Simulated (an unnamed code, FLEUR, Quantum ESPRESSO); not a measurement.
**SrC₂ (R-3m, 3 atoms in the cell) computed with different codes at matched settings**

Self-consistent single point.

```
SrC2
1.0
    2.51733     1.45338     2.30666
   -2.51733     1.45338     2.30666
    0.00000    -2.90676     2.30666
Sr C
1 2
Direct
  0.00000   0.00000   0.00000
  0.59155   0.59155   0.59155
  0.40845   0.40845   0.40845
```

Shared settings, as the unnamed code writes them: kpoints.mp_grid.grid = 9 9 9; magnetization.spin_orbit = true; scf.occupations.method = fixed. Potentials and cutoffs stand in the table.

```csv
code,model,pressure (GPa),largest force (eV/Å),gap on the mesh (eV),cutoff
FLEUR,"LDA (Perdew-Zunger), all-electron FLAPW (FLEUR), scalar-relativistic valence with spin-orbit coupling in second variation",–,–,1.621,Kmax 4.8 1/bohr
unnamed code,"LDA (PW92) with spin-orbit coupling, PAW files made with PBE",-5.95,0.544,1.647,420 eV
Quantum ESPRESSO,"LDA (PZ), spin-orbit coupling, PseudoDojo fully relativistic norm-conserving (PBE) pseudopotentials",-4.41,0.276,1.576,85 Ry
```

A dash marks a value that a program does not give, or that is left out as unsure.

Gaps are read on the mesh.

The spread over the programs that give each value: pressure within 1.54 GPa; gap on the mesh within 0.071 eV. The largest forces are given as sizes, but they point opposite ways: the unnamed code pulls the two carbon atoms of the pair together (0.544 eV/Å), while Quantum ESPRESSO pushes them apart (0.276 eV/Å), so the two disagree by the sum of these sizes, not by their difference.

FLEUR treats all electrons, but the usual bases taken here (sphere radii, linearisation, local orbitals, empty states) were not tested for convergence, so the values are no reference for the others. The unnamed code's pressure is given at a fixed set of plane waves, as the other plane-wave codes print theirs; with its correction for the finite basis it is -5.78 GPa. The same LDA comes in different parametrisations, which differ slightly.

The starting cell comes from a database of computed structures (which also holds hypothetical and non-ambient phases and stackings), without a prior relaxation at this level.

Keys are those of the unnamed code.
